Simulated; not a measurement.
Cd: stress against strain

Cd (hcp, P6_3/mmc, 20.956 Å³/atom at rest, c along z) under a strain ε along a direction in the basal plane (axis x), the other axes held. PBEsol in a plane-wave DFT program (PAW, default set), 420 eV, 22×22×11 Γ-centred mesh, Fermi-Dirac smearing 0.10 eV; ions are free to relax within the symmetry of each cell, but in these runs they stayed at the ideal hcp sites for strains up to ±1 % and moved only from ±1.5 %. Symmetry lets them shift at any strain along x, so this threshold is numerical, not a property of Cd. Stress is positive for a compressed cell.

Here s stands for strain and y for stress xx.

| strain (%) | stress xx (GPa) |
|---|---|
| -3.00 | ? |
| -1.50 | 2.00 |
| -1.00 | 1.30 |
| -0.50 | 0.63 |
| 0.00 | -0.01 |
| 0.50 | -0.59 |
| 1.00 | -1.14 |
| 1.50 | -1.60 |

Question: Fit y against s with a straight line, and predict the withheld value at s = -3.00.

Answer: Means: s 0, y 0.084. About the means, the sum of products is -8.4500 and the sum of squares of s is 7.0000; the slope is their ratio. Least squares gives y = 0.084 - 1.2071·s. Residuals (row less fit): 0.105, 0.009, -0.058, -0.094, -0.070, -0.017, 0.127; standard error 0.094 (degrees of freedom: 5). The slope gives an estimate of the elastic constant C11, 121 ± 4 GPa, which mixes rows with ions at the ideal sites (up to ±1 %) and rows with shifted ions (±1.5 %), so it is neither the strictly clamped-ion nor the fully relaxed constant. At the withheld row, y = 0.084 - 1.2071 × (-3.0) = 3.705 GPa. The calculation gives 4.33 GPa, 0.625 GPa above the prediction (10.5 % of the range of y, the withheld row included). The row lies outside the fitted rows, so this is an extrapolation. From the scatter of the fitted rows alone, a prediction at this place has a standard error of 0.147 GPa, so the miss is 4.3 times that.

One order more, fitted to all 13 runs of the series, follows each within 0.04, so the miss is mostly curvature; the change from unmoved to shifted ions between ±1 % and ±1.5 % also enters, so the rows don't follow strictly one smooth law. In a metal these values are sensitive to mesh and smearing; energies are taken to zero smearing, stresses follow the free energy. Rows are the converged runs of the series near zero and its far end; series whose fitted rows scatter by over a few per cent of the range, as at a crossing or softening among them, aren't shown in this form. Most that stay on the fit to the last digits aren't either.
